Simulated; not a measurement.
LuRu3B2 (P6/mmm), PBEsol, DFPT electron-phonon coupling, linearised Boltzmann equation. Phonon-limited resistivity 47.6 μΩ·cm at 300 K along y (a = (5.42, 0.00, 0.00) Å; b = (-2.71, 4.69, 0.00) Å; c = (0.00, 0.00, 2.99) Å), 66.1 μΩ·cm at 400 K.

Problem. What is the classical skin depth at 1 GHz (nonmagnetic, μ₀ = 1.257×10⁻⁶ H/m)?

Solution. δ = √(ρ/(π f μ₀)) = 11000 nm.

Problem. What temperature coefficient of resistance follows, and how does it compare with 1/T?

Solution. (ρ₄₀₀ − ρ₃₀₀)/(100 K × ρ₃₀₀) = 3.89×10⁻³ K⁻¹, against 1/T = 3.33×10⁻³ K⁻¹ for a resistivity proportional to T. It lies higher because phonons are still being populated at 300 K; impurities would add a constant and lower it.

Problem. Estimate the electronic thermal conductivity at 300 K by the Wiedemann-Franz law (L₀ = 2.44×10⁻⁸ W·Ω/K²).

Solution. L₀T/ρ = 2.44×10⁻⁸ × 300/(47.6×10⁻⁸) = 15.4 W/(m·K). Inelastic scattering puts the true Lorenz number somewhat under L₀ near and below the Debye temperature.

A metal at this level (no band gap). Only scattering by harmonic phonons is included (no impurities, grain boundaries, electron-electron scattering or thermal expansion). Spin-orbit coupling is left out, which matters with elements this heavy. The squared frequency of the phonon mode least converged on the k mesh is uncertain by about 98 %. Halving the electron mesh (20x20x28) moves the resistivity by up to 9 % at 300 K. Smearing 0.20 eV; phonons on a 3x3x5 q mesh, which this run doesn't test.

Formula and space group known from diffraction (Crystallography Open Database), not checked to be the room-temperature form: LuRu3B2 (P6/mmm).
